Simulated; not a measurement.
**BeSe, response to strain**

The parent structure is BeSe in the zinc blende structure (space group F-43m, No. 216; a = 5.129 Å). Axes: x, y, z lie along the cube axes.

Strains are applied to the cell and any free atomic positions relax; under biaxial strain the out-of-plane vector relaxes too.

Level of theory: PBEsol (PAW; 420 eV plane waves; no spin-orbit coupling).

Notes on the quantities. energy relative to the base: free energy F.

```tsv
biaxial strain, plane normal [001], relaxed out of plane (%)	energy relative to the base (meV/atom)
0	0.0
0.5	?
1	1.5
1.5	3.2
2	5.7
2.5	8.8
3	12.5
```

Question: Fit ΔE = Aε² + Bε³ (ε in %) to the rows shown and predict the withheld row.

Answer: Least squares on the printed values gives A = 1.49 and B = -0.034 meV/atom (largest residual 0.0 meV/atom); this predicts 0.4 meV/atom, and the run gives 0.4 meV/atom, in agreement.

No phonon test of stability was made.
